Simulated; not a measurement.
System: Ca2ZnN2 (I4/mmm, No. 139). Method: PBEsol (PAW).

Settings: plane-wave cutoff 520 eV, 14×14×14 k mesh, Fermi–Dirac smearing 0.01 eV, scalar-relativistic PAW data made under PBE.

Cell (measured lattice):

```
CELL_PARAMETERS angstrom
     -1.79175     1.79175     6.32915
      1.79175    -1.79175     6.32915
      1.79175     1.79175    -6.32915
ATOMIC_POSITIONS crystal
  Zn 0.00000 0.00000 0.00000
  Ca 0.33600 0.33600 0.00000
  Ca 0.66400 0.66400 0.00000
  N  0.14550 0.14550 0.00000
  N  0.85450 0.85450 0.00000
```

**Question.** What does this level give for the band gap and smallest direct gap on the k points sampled?

**Answer.** 
band gap: 0.72 eV (indirect)
smallest direct gap on the k points sampled: 0.94 eV

Measured, for comparison: band gap 1.6 eV (temperature not stated, not corrected to a static lattice; as tabulated in Kumar and Gautam (2023), arXiv:2209.12458). Computed (rounded) less measured: band gap -0.88 eV.

Note: cell and atoms aren't relaxed at this level (largest force component 0.14 eV/Å, pressure -3.6 GPa).

Computed values are for the static lattice.

It cost about 50 core-seconds (a rough figure) of CPU time.
